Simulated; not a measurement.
For BePd (model structure, CsCl-like but relaxed to a tetragonal cell, P4/mmm, No. 123, 2 atoms in the cell), LDA (plane waves, PAW) gives:

| Property | Result |
|---|---|
| bulk modulus B0 | 203 GPa |
| cohesive energy | 5.28 eV/atom |

Question: What does PBE (PAW) give for the same quantities?

Answer: 
- bulk modulus: 173 GPa (shrinks by 15 %)
- cohesive energy: 4.30 eV/atom (falls by 0.98 eV/atom)

Changes are worked out from the printed values.

Unless a cell is named, each level is at its own relaxed cell (LDA 10.66 Å³/atom, a = 2.75 and c = 2.83 Å; PBE 11.32 Å³/atom, a = 2.80 and c = 2.89 Å).

Caveats: the bulk modulus is −V dP/dV from two cells at ±2 % in volume, with the tetragonal shape relaxed at each (LDA, PBE); under LDA the smaller cell comes out almost cubic. The program's density-functional and Hartree–Fock values are scalar-relativistic unless marked +SOC, with PAW data made under PBE.

A model structure was made by putting elements into a prototype or built by hand; it is no filed structure, need not be a known phase, and can be a saddle point held by its symmetry.
